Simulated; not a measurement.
```xyz
24
Lattice="3.8304 0.0000 0.0000 0.0000 3.8304 0.0000 0.0000 0.0000 34.4817" Properties=species:S:1:pos:R:3 pbc="T T T"
Si     0.0000     0.0000    -0.0057
Si     1.9152     0.0000     1.3660
Si     1.9152     1.9152     2.7439
Si     0.0000     1.9152     4.1211
Si     0.0000     0.0000     5.4981
Si     1.9152     0.0000     6.8751
Si     1.9152     1.9152     8.2521
Si     0.0000     1.9152     9.6290
Si     0.0000     0.0000    11.0060
Si     1.9152     0.0000    12.3832
Si     1.9152     1.9152    13.7611
Si     0.0000     1.9152    15.1329
Ge     0.0000     0.0000    16.5641
Ge     1.9152     0.0000    18.0643
Ge     1.9152     1.9152    19.5600
Ge     0.0000     1.9152    21.0579
Ge     0.0000     0.0000    22.5563
Ge     1.9152     0.0000    24.0551
Ge     1.9152     1.9152    25.5537
Ge     0.0000     1.9152    27.0525
Ge     0.0000     0.0000    28.5509
Ge     1.9152     0.0000    30.0488
Ge     1.9152     1.9152    31.5445
Ge     0.0000     1.9152    33.0447
```

Computed with PBE (plane waves to 420 eV, PAW). Spin–orbit coupling is left out; PBE gaps are too small against experiment. Its k-point mesh 8×8×1, Fermi–Dirac width 0.01 eV.

Question: This cell holds two materials in layers. Name them, and give its gap.

Answer: A (001) superlattice of 6 double layers of Si and 6 of Ge (both in the zinc blende type), in-plane lattice that of Si strained by -1 %; the cell holds Si12Ge12.
| Item | Result |
|---|---|
| strain of bulk Si held on this lattice, in plane and along the normal | -0.97 %, then +0.70 % |
| strain of bulk Ge held on this lattice, in plane and along the normal | -5.98 %, then +4.47 % |
| PBE gap of the superlattice over the mesh and listed points off it | under 0.05 eV |
